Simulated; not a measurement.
The reference is BeSe in the zinc blende structure (space group F-43m, No. 216; a = 5.178 Å). Axes: x, y, z lie along the cube axes.

Method: PBE (PAW; 420 eV plane waves; no spin-orbit coupling).

For the base:

```
Quantity    Value
--------  -------
Band gap  2.67 eV
```

Modification: a free-standing slab of 7 layers (14 atoms, 2 a layer) is cut normal to [110], with 15 Å of vacuum and the in-plane cell held at bulk.

Problem. What happens to the band gap?

Solution. The band gap drops by 0.44 eV to 2.23 eV.

Problem. Estimate the effect on the change of the spacing d12 from its bulk value of 1.831 Å.

Solution. The change of the spacing d12 from its bulk value of 1.831 Å amounts to -10.5 %.

Stability against distortions was not tested.
